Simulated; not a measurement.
Faces of rutile TiO2 in 1x1 cells, as slabs relaxed from ideal cuts; for each face the lowest of the symmetric, stoichiometric cuts and spin starts that were computed. The slabs keep the symmetry of their cuts; real faces may buckle, or reconstruct in larger cells. No spin-orbit coupling, no Hubbard U.

All values below come from PBE (plane waves to 420 eV, PAW).

```tsv
face	cell area (Å²)	outermost plane spacing of the ideal cut (Å)	γ unrelaxed (J/m²)	γ relaxed (J/m²)	ionisation potential, top face (eV)
(001)	21.56	1.48	2.37	1.29	5.33
(100)	13.76	0.90	1.43	?	7.36
(101)	25.58	0.76	1.65	?	?
(110)	19.46	1.28	1.36	?	6.25
```

Task: Fill in the missing entries.

Result: 
- (100), γ relaxed (J/m²): 0.62
- (101), γ relaxed (J/m²): 0.98
- (101), ionisation potential, top face (eV): 6.46
- (110), γ relaxed (J/m²): 0.33
